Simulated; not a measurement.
Defect calculation: S on the Sn site (S_Sn) in monolayer 1T SnS2

Method: PBE, PAW (plane waves to 420 eV). Cell and caveats: 48-site cell; 3×3×1 Γ-centred k-points; start: the Sn site; no spin–orbit coupling; finite-size errors of tenths of an eV.

Neighbours after relaxation, in Å: of the S atom: S 2.48, S 2.48, S 2.48, S 2.49, S 2.49, S 2.49.

Formation energies E_f are those of the neutral cell. Chemical conditions: S-rich (Δμ(S) = 0.00 eV, Δμ(Sn) = -1.21 eV; only phases computed here count, gases as isolated molecules at 0 K); Sn-richest allowed (Δμ(S) = -0.24 eV, Δμ(Sn) = -0.72 eV, bounded by orthorhombic SnS; only phases computed here count, gases as isolated molecules at 0 K). Reference phases: S: S8 molecule in a box, Sn: beta tin.

| charge | moment (μB) | point group | largest move off a lattice site (Å) | E_f, S-rich (eV) | E_f, Sn-richest allowed (eV) |
|---|---|---|---|---|---|
| 0 | not spin-polarised | D3d | 0.12 | 1.79 | 2.52 |

Point groups are those of the whole cell at tolerances of 0.03 and 0.1 Å ("near" where only the looser one holds); none is given for unsettled states.

All states together cost about 70 core-minutes (a rough figure).
